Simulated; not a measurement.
## PtGe, response to strain

Take PtGe (space group Pnma, No. 62; a = 5.819 Å, b = 3.757 Å, c = 6.175 Å) as the base. Axes: x, y, z lie along a, b, c of the conventional cell.

Strains are applied to the cell and any free atomic positions relax; under biaxial strain the out-of-plane vector relaxes too.

Computed with an electronic-structure code, PBE, PAW, cutoff 420 eV, no SOC, earlier PAW set.

Notes on the quantities. pressure: mean of the normal stresses, compression positive.

```tsv
case	pressure	volume per atom
base	0.0 GPa	16.88 Å³
biaxial strain +3.56 %, plane normal [001], relaxed out of plane	___	___
isotropic strain +0.19 %	___	16.97 Å³
tensor shear ε_xz = −0.92 %	0.0 GPa	16.88 Å³
```

Q: Some entries are withheld; estimate them.

A: 
- biaxial strain +3.56 %, plane normal [001], relaxed out of plane, pressure: -4.0 GPa
- biaxial strain +3.56 %, plane normal [001], relaxed out of plane, volume per atom: 17.43 Å³
- isotropic strain +0.19 %, pressure: -0.8 GPa

Without a gap, meshes like the base's 8×12×8 leave anisotropic stresses uncertain by several tenths of a GPa, and small strain energies with them. Whether these cells are dynamically stable was not tested. All final runs are without spin polarisation.
